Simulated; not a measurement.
Data:

```
CELL_PARAMETERS angstrom
      0.06256     2.89465     2.79403
      2.89465     0.06256     2.79403
      2.95721     2.95721     0.00000
ATOMIC_POSITIONS crystal
  Ge 0.00314 0.00314 0.99686
  Ge 0.24686 0.24686 0.25314
```

These are r2SCAN with spin-orbit coupling, rigid bands (plane waves, PAW) values and carry that method's errors. Condition of this run: uniaxial stress along [110] of -4.2 GPa (compression positive) (the target of the relaxation). Geometry: cell and atoms relaxed with PBEsol, then loaded as said.

Task: Is this a good metal at this level?

Result: No. No gap is resolved, and few carriers conduct, as in a semimetal or a zero-gap semiconductor. N(E_F) = 0.028 states/eV a cell at 300 K and the Drude plasma energy along the Cartesian x axis is 0.50 eV, far under that of a simple or noble metal.
